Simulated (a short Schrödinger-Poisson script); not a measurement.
Stack: symmetric double-gate stack, ZrO2 on p-type Ge(100), at 300 K.

| layer | material | thickness (nm) | Na (cm⁻³) |
|---|---|---|---|
| 1 | ZrO2 | 12.5 | - |
| 2 | Ge | 14 | 5e15 |
| 3 | ZrO2 | 12.5 | - |

The device is made up for the run: typed textbook-type constants, with dimensions and the other settings drawn at random. ZrO2: permittivity 25, conduction-band edge (eV) 1.4, gap (eV) 5.7, electron mass (mₑ) 0.3. Ge: permittivity 16, conduction-band edge (eV) 0, gap (eV) 0.664, Nv at 300 K (cm⁻³) 6e18.

Channel valleys (confinement mass, in-plane density-of-states mass, number): L4 0.12, 0.295, 4. At the gates, both at one voltage, the conduction-band edge of layer 1 lies 1.75 eV − eVg above the Fermi level of the channel. Gaps are held at their typed values at every temperature. Mesh 0.03 nm at interfaces.

Solved with a short Schrödinger-Poisson script written for these runs: 1D Poisson equation in equilibrium, electrons quantum, Hartree (BenDaniel-Duke, 12 states a valley, the channel's in-plane mass for all, wave functions ending at the dielectric), parabolic valleys, classical holes, full ionisation, no traps, pinning or gate leakage.

The same stack at other levels of the model or other numerical settings:

```csv
run,sheet density of all electrons at Vg = 1.8 V (cm⁻²),sheet density of all electrons at Vg = 0.6 V (cm⁻²),capacitance of both gates at Vg = 1.8 V (μF/cm²),rough cost against the base
base,2.39e13,4.09e12,2.81,about 1
"electrons treated as classical, Boltzmann",2.98e13,___,3.40,0.03
"electrons treated as classical, Fermi-Dirac",___,___,3.15,0.2
mesh six times as coarse,2.39e13,4.09e12,2.81,0.3
```

Problem. What belongs in the gaps?

Solution. 
- electrons treated as classical, Fermi-Dirac, sheet density of all electrons at Vg = 0.6 V (cm⁻²): 5.12e12
- electrons treated as classical, Boltzmann, sheet density of all electrons at Vg = 0.6 V (cm⁻²): 5.24e12
- electrons treated as classical, Fermi-Dirac, sheet density of all electrons at Vg = 1.8 V (cm⁻²): 2.81e13

The classical rows ignore confinement, and Boltzmann statistics overrate the density once the band edge passes the Fermi level.

Only the L valleys are kept; under strong confinement the Δ valleys of Ge fill too.
